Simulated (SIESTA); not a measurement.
**A self-consistent single point of ZnS (P6_3mc, 4 atoms in the cell) with SIESTA**

Level of theory: GGA PBEsol, numerical atomic orbitals DZP, PseudoDojo PBEsol standard norm-conserving potentials (rewritten from UPF to PSML) (SIESTA).

The input file:

```
# files in the folder: Zn.psml S.psml (PseudoDojo PBEsol standard)
SystemName  ZnS
SystemLabel siesta

NumberOfAtoms                4
NumberOfSpecies              2
%block ChemicalSpeciesLabel
  1 30 Zn
  2 16 S
%endblock ChemicalSpeciesLabel
LatticeConstant              1.0 Ang
%block LatticeVectors
     1.900450000   -3.291676000    0.000000000
     1.900450000    3.291676000    0.000000000
     0.000000000    0.000000000    6.228700000
%endblock LatticeVectors
AtomicCoordinatesFormat      Fractional
%block AtomicCoordinatesAndAtomicSpecies
     0.666666670    0.333333330    0.500000000  1
     0.333333330    0.666666670    0.000000000  1
     0.666666670    0.333333330    0.875000000  2
     0.333333330    0.666666670    0.375000000  2
%endblock AtomicCoordinatesAndAtomicSpecies

XC.functional                GGA
XC.authors                   PBEsol
PAO.BasisSize                DZP
PAO.EnergyShift              0.01 Ry
MeshCutoff                   300 Ry
%block kgrid.MonkhorstPack
    7   0   0  0.0
    0   7   0  0.0
    0   0   3  0.0
%endblock kgrid.MonkhorstPack
OccupationFunction           FD
ElectronicTemperature        20.0 meV

MaxSCFIterations             150
SCF.Mixer.Method             Pulay
SCF.Mixer.Weight             0.25
SCF.Mixer.History            6
SCF.DM.Tolerance             1.0E-04
Diag.ParallelOverK           true
WriteForces                  true
```

Log, with long lists cut:

```
reinit: Reading from file input.fdf

reinit: System Name: ZnS
reinit: System Label: siesta

coor:   Atomic-coordinates input format  =     Fractional

siesta: Atomic coordinates (Bohr) and species
siesta:      3.59133  -2.07346   5.88527  1        1
siesta:      3.59133   2.07346   0.00000  1        2
siesta:      3.59133  -2.07346  10.29922  2        3
siesta:      3.59133   2.07346   4.41395  2        4

siesta: System type = bulk

initatomlists: Number of atoms, orbitals, and projectors:      4    64    72

siesta: ******************** Simulation parameters ****************************
redata: Spin configuration                          = none
redata: Time-Reversal Symmetry                      = T
redata: Number of Atomic Species                    =        2
redata: Mesh Cutoff                                 =   300.0000 Ry
redata: Net charge of the system                    =     0.0000 |e|
redata: Min. number of SCF Iter                     =        0
redata: Max. number of SCF Iter                     =      150
redata: SCF convergence failure will abort job
redata: SCF mix quantity                            = Hamiltonian
redata: Mix DM or H after convergence               =   F
redata: Recompute H after scf cycle                 =   F
redata: Mix DM in first SCF step                    =   T
redata: No kicks to SCF
redata: DM Mixing Weight for Kicks                  =     0.5000
redata: Require Harris convergence for SCF          =   F
redata: Harris energy tolerance for SCF             =     0.000100 eV
redata: Require DM convergence for SCF              =   T
redata: DM tolerance for SCF                        =     0.000100
redata: Require EDM convergence for SCF             =   F
redata: EDM tolerance for SCF                       =     0.001000 eV
redata: Require H convergence for SCF               =   T
redata: Hamiltonian tolerance for SCF               =     0.001000 eV
redata: Require (free) Energy convergence for SCF   =   F
redata: (free) Energy tolerance for SCF             =     0.000100 eV
redata: Using DFT-D3 dispersion                     =   F
redata: Using Saved Data (generic)                  =   F
redata: Method of Calculation                       = Diagonalization
redata: Electronic Temperature                      =   232.0904 K
redata: Number of TDED substeps                     =        3
redata: Dynamics option                             = Single-point calculation
redata: Save all siesta data in one NC              =   F
redata: ***********************************************************************

%block SCF.Mixers
  Pulay
%endblock SCF.Mixers

%block SCF.Mixer.Pulay
  # Mixing method
  method pulay
  variant stable

  # Mixing options
  weight 0.2500
  weight.linear 0.2500
  history 6
%endblock SCF.Mixer.Pulay

DM_history_depth set to one: no extrapolation allowed by default for geometry relaxation
Size of DM history Fstack: 1
Total number of electrons:    52.000000
Total ionic charge:    52.000000

* ProcessorY, Blocksize:    1  65

* Orbital distribution balance (max,min):    64    64

 Kpoints in:           84 . Kpoints trimmed:           74

siesta: k-grid: Number of k-points = 74
siesta: k-points from Monkhorst-Pack grid
siesta: k-cutoff (effective) =     9.343 Ang
siesta: k-point supercell and displacements
siesta: k-grid:     7     0     0      0.000
siesta: k-grid:     0     7     0      0.000
siesta: k-grid:     0     0     3      0.000

diag: Algorithm                                     = D&C
diag: Parallel over k                               =   F
diag: Use parallel 2D distribution                  =   F
diag: Parallel block-size                           = 65
diag: Parallel distribution                         =     1 x     1
diag: Used triangular part                          = Lower
diag: Absolute tolerance                            =  0.100E-15
diag: Orthogonalization factor                      =  0.100E-05
diag: Memory factor                                 =  1.0000

superc: Internal auxiliary supercell:     5 x     5 x     5  =     125
superc: Number of atoms, orbitals, and projectors:    500   8000   9000

                        Single-point calculation

superc: Internal auxiliary supercell:     5 x     5 x     5  =     125
superc: Number of atoms, orbitals, and projectors:    500   8000   9000

outcell: Unit cell vectors (Ang):
        1.900450   -3.291676    0.000000
        1.900450    3.291676    0.000000
        0.000000    0.000000    6.228700

outcell: Cell vector modules (Ang)   :    3.800900    3.800900    6.228700
outcell: Cell angles (23,13,12) (deg):     90.0000     90.0000    120.0000
outcell: Cell volume (Ang**3)        :     77.9293
new_DM -- step:     1
Initializing Density Matrix...

Attempting to read DM from file... Failed...
DM filled with atomic data:

InitMesh: MESH = 36 x 36 x 72 = 93312
InitMesh: Mesh cutoff (required, used) =   300.000   330.577 Ry

stepf: Fermi-Dirac step function

        iscf     Eharris(eV)        E_KS(eV)     FreeEng(eV)     dDmax    Ef(eV) dHmax(eV)
   scf:    1   -11853.772619   -11928.031224   -11928.031651  0.872617  0.148752 35.261774
   scf:    2   -11986.639508   -11966.375251   -11966.375251  0.516768 -1.598442  6.513381
   scf:    3   -11967.816318   -11967.227981   -11967.227981  0.113508 -0.956004  2.175083
   scf:    4   -11967.203543   -11967.215877   -11967.215877  0.003505 -0.922576  2.316238
   scf:    5   -11967.321629   -11967.305441   -11967.305441  0.062721 -1.698950  0.487366
   scf:    6   -11967.313312   -11967.310605   -11967.310605  0.014213 -1.603044  0.021457
mix: Pulay -- inversion failed, > SVD [rank/size] 4 / 5
   scf:    7   -11967.310581   -11967.310594   -11967.310594  0.000414 -1.605352  0.032339
   scf:    8   -11967.310624   -11967.310618   -11967.310618  0.001142 -1.597862  0.006997
   scf:    9   -11967.310619   -11967.310619   -11967.310619  0.000312 -1.600014  0.003181
   scf:   10   -11967.310619   -11967.310619   -11967.310619  0.000096 -1.599362  0.000017

SCF Convergence by DM+H criterion
max |DM_out - DM_in|         :     0.0000960696
max |H_out - H_in|      (eV) :     0.0000171242
SCF cycle converged after 10 iterations

Using DM_out to compute the final energy and forces

siesta: E_KS(eV) =           -11967.3106

siesta: E_KS - E_eggbox =    -11967.3106

siesta: Atomic forces (eV/Ang):
     1    0.000000    0.000496   -0.008974
     2    0.000000   -0.000496   -0.008974
     3   -0.000000    0.000473    0.007239
     4   -0.000000   -0.000473    0.007239
   Tot    0.000000   -0.000000   -0.003469
   Max    0.008974
   Res    0.004715    sqrt( Sum f_i^2 / 3N )
   Max    0.008974    constrained

Stress tensor Voigt[x,y,z,yz,xz,xy] (kbar):       27.12       26.18       25.79        0.00        0.00        0.00
(Free)E + p*V (eV/cell)   -11968.5930
Target enthalpy (eV/cell)   -11967.3106

siesta: Program's energy decomposition (eV):
siesta: Ebs     =     -1837.426598
siesta: Eions   =     14112.001802
siesta: Ena     =       739.858449
siesta: Ekin    =      5252.569117
siesta: Enl     =     -2535.483128
siesta: Eso     =         0.000000
siesta: Edftu   =         0.000000
siesta: DEna    =        65.225701
siesta: DUscf   =         7.509705
siesta: DUext   =         0.000000
siesta: Ex      =     -1299.015634
siesta: Ec      =       -85.973027
siesta: Exc     =     -1384.988660
siesta: Eharris =    -11967.310619
siesta: Etot    =    -11967.310619
siesta: FreeEng =    -11967.310619

siesta: Stress tensor (static) (eV/Ang**3):
siesta:     0.016930   -0.000000    0.000000
siesta:     0.000000    0.016339   -0.000000
siesta:     0.000000    0.000000    0.016098

siesta: Cell volume =         77.929329 Ang**3

siesta: Pressure (static):
siesta:                Solid            Molecule  Units
siesta:          -0.00017922         -0.00018089  Ry/Bohr**3
siesta:          -0.01645545         -0.01660834  eV/Ang**3
siesta:         -26.36453746        -26.60948905  kBar
```

The run converged in 10 iterations.

The starting cell has typed, rounded lattice constants, without a prior relaxation at this level. Its lattice was rescaled by up to half a per cent. Values carry the incompleteness of an atom-centred basis.
